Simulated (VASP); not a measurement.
GaAs: transverse stress against strain

GaAs (zinc blende, F-43m, 22.716 Å³/atom and stress up to 0.18 GPa in the relaxed cell, cube axes along x, y and z) under an equal strain ε along x and y, with z held. r2SCAN in VASP (plane waves, PAW), 480 eV, 10×10×10 Γ-centred mesh, Gaussian smearing 0.05 eV; ions are relaxed, or left where forces stay under 0.02 eV/Å, within the symmetry of each cell. Stress is positive for a compressed cell.

Here s stands for strain and y for stress zz.

| strain (%) | stress zz (GPa) |
|---|---|
| -1.50 | 1.90 |
| -1.00 | 1.30 |
| -0.50 | 0.70 |
| 0.00 | 0.18 |
| 0.50 | -0.33 |
| 1.00 | -0.79 |
| 1.50 | -1.24 |
| 3.00 | ? |

The 7 complete rows are fitted with a straight line, y against s. Means: s 0, y 0.246. About the means, the sum of products is -7.3150 and the sum of squares of s is 7.0000; the slope is their ratio. Least squares gives y = 0.246 - 1.0450·s. Residuals (row less fit): 0.087, 0.009, -0.069, -0.066, -0.054, 0.009, 0.081; standard error 0.072 (degrees of freedom: 5). The slope gives the elastic constant 2C12 = 104 ± 3 GPa (± standard error of the fit, which holds the terms cut off).

**Question.** What does the fit predict for y at s = 3.00, and how far is the calculated value from it?

**Answer.** y = 0.246 - 1.0450 × 3.0 = -2.889 GPa. The calculation gives -2.42 GPa, 0.469 GPa above the prediction (10.9 % of the range of y in the table). The row lies outside the fitted rows, so this is an extrapolation. From the scatter of the fitted rows alone, a prediction at this place has a standard error of 0.113 GPa, so the miss is 4.2 times that.

A polynomial of degree 2 through the 12 other runs of the series gives -2.40 there, so most of the miss is curvature that the fit leaves out. Rows are the converged runs of the series near zero and its far end, less any whose ions stayed unrelaxed beside relaxed ones; series whose fitted rows scatter by over a few per cent of the range, as at a crossing or softening among them, aren't shown in this form. Most that stay on the fit to the last digits aren't either.
